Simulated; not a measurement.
Data:

```yaml
crystal:
  lattice:
    - [0.00000, 2.91244, 2.91244]
    - [2.91244, 0.00000, 2.91244]
    - [2.91244, 2.91244, 0.00000]
  atoms:
    - { symbol: S, position: [0.75000, 0.75000, 0.75000] }
    - { symbol: Cd, position: [0.00000, 0.00000, 0.00000] }
```

No spin polarisation.

A single point on CdTe with a change (Te → S), its geometry relaxed with PBEsol.

Level of theory: r2SCAN (PAW; 500 eV plane waves; no spin-orbit coupling), earlier PAW set. Γ-centred 10×10×10 mesh, Fermi–Dirac width 0.05 eV.

Question: Predict the band gap, gap character, electron mass and hole mass.

Answer: The band gap is 1.60 eV and the gap character is direct at Γ. The electron mass (principal values) is 0.15 mₑ (at Γ). The hole mass (degenerate bands, along [100]) is 0.17, 0.76, 0.76 mₑ (at Γ).

Single points use the geometry relaxed with PBEsol. Masses are band curvatures over ±0.01 Å⁻¹ around the edge. One number stands for values within 4 % of each other. Whether these cells are dynamically stable was not tested. The cell was made from CdTe by this change: Te → S.
